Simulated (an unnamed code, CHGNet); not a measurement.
For LaCl3 (P6₃/m, No. 176; structure not from a measured cell), the machine-learned potential CHGNet 0.3.0 (trained on PBE and PBE+U data) gives:

- equilibrium lattice constant a = 7.602 Å
- lattice parameter c = 4.403 Å

Question: What does r²SCAN (PAW; the unnamed code) give for the same quantities?

Answer: 
- lattice constant a: 7.548 Å (drops by 0.7 %)
- lattice parameter c: 4.379 Å (drops by 0.5 %)

Changes are worked out from the printed values.

Unless a cell is named, each level is at its own relaxed cell (CHGNet 0.3.0 27.55, r²SCAN 27.01 Å³/atom).

Caveats: the relaxation could not lower the start's symmetry, so the cell can be a saddle point above a distorted one (CHGNet 0.3.0, r²SCAN). The unnamed code's density-functional and Hartree–Fock values are scalar-relativistic unless marked +SOC, with PAW data made under PBE.
